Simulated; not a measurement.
## Defect calculation: Ga vacancy + O on the N site in wurtzite GaN

The numbers are results of PBE, PAW (plane waves to 420 eV), not measurements. The supercell holds 96 host sites (3×2×2 repeats of a cell of 8 atoms), with a 2×2×2 shifted k-point sampling for the final energies. Sites at the start: the Ga site; N 1.98 Å away, along c. Charged cells carry a point-charge image correction with potential alignment at far atoms. Dielectric constants: PBE linear response of the host. Host gap at this level: 1.71 eV. A cell of this size leaves errors of a few tenths of an eV. Levels are measured in PBE's own, too narrow, gap. Spin–orbit coupling is left out. Each state is the lowest found from its start.

Formation energies E_f are given with the Fermi level at the valence-band maximum. Chemical conditions: Ga-rich (Δμ(Ga) = 0.00 eV, Δμ(N) = -0.88 eV, Δμ(O) = -3.04 eV, bounded by beta Ga2O3; only phases computed here count, gases as isolated molecules at 0 K); N-rich (Δμ(Ga) = -0.88 eV, Δμ(N) = 0.00 eV, Δμ(O) = -2.45 eV, bounded by beta Ga2O3; only phases computed here count, gases as isolated molecules at 0 K). Reference phases: Ga: alpha gallium, N: N2 molecule in a box, O: O2 molecule in a box.

The name describes the start; the neighbours show where the atoms ended.

Charges with a result: +1, 0, −1, −2. Others weren't obtained, and one of them could lie lower, also by skipping a charge.

```tsv
charge	moment (μB)	largest move off a lattice site (Å)	neighbours of the last O atom of the defect at the end (Å)	image correction with alignment (eV)	E_f, Ga-rich (eV)	E_f, N-rich (eV)	above the lowest spin state (eV)
+1*	3.0	0.26	Ga 1.94, Ga 1.94, Ga 1.94, Ga 3.06, N 3.07, N 3.07, N 3.07	–	–	–	0.00
+1*	3.0	0.26	Ga 1.94, Ga 1.94, Ga 1.94, Ga 3.06, N 3.07, N 3.07, N 3.07	–	–	–	0.00
0	2.0	0.22	Ga 1.93, Ga 1.93, Ga 1.93, Ga 3.03, N 3.04, N 3.04, N 3.04	0.01	4.97	4.38	0.00
0	not spin-polarised	0.23	Ga 1.93, Ga 1.93, Ga 1.93, Ga 3.03, N 3.04, N 3.04, N 3.04	0.00	5.27	4.68	0.30
−1	1.0	0.24	Ga 1.93, Ga 1.93, Ga 1.93, Ga 3.03, N 3.03, N 3.03, N 3.03	0.42	5.65	5.07	0.00
−1	1.0	0.24	Ga 1.93, Ga 1.93, Ga 1.93, Ga 3.03, N 3.03, N 3.03, N 3.03	0.42	5.65	5.07	0.00
−2	0.0	0.25	Ga 1.92, Ga 1.93, Ga 1.93, N 3.01, N 3.01, N 3.01, Ga 3.02	1.15	7.03	6.44	0.00
−2	not spin-polarised	0.25	Ga 1.92, Ga 1.93, Ga 1.93, N 3.01, N 3.01, N 3.01, Ga 3.02	1.15	7.03	6.44	0.00
```

* At this level the carrier isn't localised at the defect: at charge +1 holes occupy the valence band. Such a state is shallow or no state of the defect, and this cell gives it no level.

Starting moments that weren't kept: charge +1 began with 1 μB and ended with 3.0; charge −1 began with 3 μB and ended with 1.0; charge −2 began with 2 μB and ended with 0.0.

Transition levels above the valence-band maximum: ε(0/−1) = 0.69 eV; ε(−1/−2) = 1.37 eV. On the lower envelope of the bound states, inside the gap: (0/−1) at 0.69 eV; (−1/−2) at 1.37 eV.

Flagged in the runs: a host whose relaxation on this sampling wasn't shown to rest, a strain field that reaches the edge of the cell.

All states together cost very roughly 8 core-hours.
